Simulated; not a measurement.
Step 8 of a relaxation of a melt-quenched model of amorphous carbon (C$_{80}$). It is a model cell: composition and starting density were chosen by hand, and all elements were melted together.

```
C
1.0
    9.02210     0.10510     0.35224
    0.10510     9.39767    -0.03709
    0.35224    -0.03709     9.02792
C
80
Direct
  0.39200   0.48736   0.72313
  0.25416   0.00134   0.89922
  0.46824   0.42542   0.58775
  0.20667   0.85991   0.89849
  0.72044   0.01295   0.32744
  0.92069   0.61113   0.19230
  0.83357   0.30402   0.87951
  0.65558   0.55970   0.96093
  0.28264   0.29767   0.96969
  0.54145   0.28669   0.58171
  0.13762   0.64327   0.75143
  0.64829   0.94360   0.94546
  0.71674   0.87040   0.42472
  0.46940   0.57557   0.19084
  0.68544   0.00811   0.81640
  0.29389   0.36488   0.21775
  0.50405   0.51825   0.46671
  0.08516   0.26721   0.52688
  0.96352   0.82991   0.57613
  0.20469   0.10014   0.79510
  0.21888   0.59265   0.34227
  0.45147   0.46564   0.85291
  0.68297   0.32147   0.81687
  0.89977   0.79904   0.03150
  0.12753   0.04084   0.67025
  0.22825   0.51398   0.75455
  0.13771   0.05891   0.37833
  0.96478   0.99578   0.17276
  0.94754   0.11205   0.05678
  0.57232   0.53137   0.31147
  0.77280   0.90236   0.04313
  0.38621   0.45483   0.12968
  0.02488   0.83566   0.12939
  0.05063   0.34925   0.66045
  0.59217   0.78670   0.41433
  0.02480   0.60027   0.65668
  0.25992   0.24533   0.11911
  0.60484   0.44595   0.86926
  0.88943   0.20497   0.97542
  0.45719   0.77286   0.03703
  0.30837   0.75765   0.12076
  0.83559   0.25192   0.37372
  0.34450   0.68573   0.26245
  0.45238   0.83372   0.35367
  0.84811   0.09877   0.40691
  0.57381   0.21919   0.42511
  0.54554   0.64898   0.05714
  0.23199   0.24969   0.82916
  0.99956   0.04658   0.32366
  0.08108   0.67266   0.38366
  0.71384   0.09023   0.68938
  0.08046   0.89440   0.67143
  0.69769   0.30260   0.35350
  0.36366   0.42653   0.98328
  0.48873   0.91400   0.99817
  0.28767   0.04587   0.29774
  0.71108   0.44339   0.28726
  0.17413   0.36676   0.74923
  0.36176   0.01926   0.01670
  0.94304   0.36109   0.33249
  0.20887   0.44252   0.33413
  0.01479   0.68590   0.52519
  0.57501   0.63827   0.43849
  0.86134   0.47756   0.26042
  0.07712   0.35945   0.39258
  0.14930   0.79729   0.77241
  0.88285   0.65271   0.04533
  0.83400   0.88975   0.53441
  0.12038   0.12412   0.53264
  0.80562   0.56359   0.94994
  0.95353   0.47213   0.70994
  0.88285   0.45360   0.84862
  0.79670   0.97329   0.17636
  0.18558   0.80254   0.05383
  0.80618   0.04220   0.56394
  0.30293   0.10188   0.14815
  0.63279   0.23355   0.69826
  0.56097   0.07871   0.36986
  0.42740   0.98152   0.35405
  0.00076   0.72061   0.25376
```

These are PBE, scalar-relativistic without spin-orbit coupling (plane waves to 420 eV, PAW) values and carry that method's errors. Sampling: one k-point at (1/4, 1/4, 1/4); Fermi-Dirac width 0.05 eV; no spin polarisation.

### Question
Give the forces on the atoms.

### Answer

```csv
atom,Fx,Fy,Fz
C1,0.12,-0.04,-0.07
C2,0.03,0.04,-0.01
C3,0.07,0.03,-0.04
C4,0.05,-0.07,0.15
C5,-0.01,-0.07,-0.02
C6,-0.05,-0.04,-0.05
C7,-0.14,0.11,0.04
C8,0.03,-0.06,-0.04
C9,-0.08,-0.02,0.01
C10,-0.03,0.03,0.01
C11,0.11,-0.13,-0.07
C12,0.03,0.04,-0.04
C13,-0.04,0.03,-0.08
C14,-0.05,-0.02,0.03
C15,-0.03,-0.03,0.01
C16,0.02,0.04,0.14
C17,0.02,0.06,0.07
C18,-0.04,-0.12,0.07
C19,0.02,-0.03,-0.06
C20,0.03,0.07,0.06
C21,0.03,0.05,-0.01
C22,-0.10,-0.13,0.05
C23,-0.08,0.01,-0.06
C24,-0.04,0.10,0.04
C25,0.00,-0.03,0.02
C26,-0.10,0.19,0.08
C27,0.03,0.02,0.03
C28,-0.05,0.20,-0.14
C29,-0.18,0.24,-0.21
C30,0.01,-0.05,-0.07
C31,0.01,-0.21,-0.15
C32,0.10,0.02,-0.09
C33,0.23,-0.12,0.01
C34,0.16,0.20,-0.19
C35,-0.05,0.00,0.01
C36,-0.04,0.05,-0.02
C37,-0.02,-0.01,-0.13
C38,0.12,0.10,0.05
C39,0.36,-0.50,0.28
C40,0.06,0.04,-0.06
C41,-0.12,0.01,0.00
C42,-0.07,-0.03,0.01
C43,0.06,-0.01,-0.07
C44,0.07,0.01,0.09
C45,0.05,0.07,0.04
C46,-0.01,0.01,0.00
C47,-0.03,-0.01,0.02
C48,-0.02,-0.03,-0.08
C49,0.04,-0.01,0.01
C50,0.01,-0.01,0.03
C51,0.02,-0.03,0.00
C52,0.03,0.10,0.01
C53,0.10,0.03,0.02
C54,0.04,0.02,-0.04
C55,0.03,0.01,-0.03
C56,0.02,-0.02,-0.02
C57,-0.07,-0.01,0.02
C58,0.02,0.01,0.07
C59,-0.03,-0.05,-0.05
C60,-0.06,0.06,-0.01
C61,-0.02,-0.05,0.02
C62,-0.07,-0.06,0.00
C63,-0.03,-0.06,0.00
C64,-0.05,-0.08,0.03
C65,0.04,0.08,-0.08
C66,-0.07,-0.09,-0.09
C67,-0.05,0.03,0.06
C68,0.09,-0.05,0.13
C69,-0.03,0.00,0.06
C70,-0.01,-0.12,-0.10
C71,-0.08,-0.14,0.21
C72,-0.03,0.04,-0.01
C73,-0.01,0.11,0.17
C74,-0.07,0.08,0.00
C75,-0.08,0.08,0.00
C76,0.04,0.01,0.03
C77,0.01,0.02,0.03
C78,-0.07,-0.04,-0.03
C79,-0.06,-0.03,-0.02
C80,0.00,0.12,-0.01
```
(forces in eV/Å)
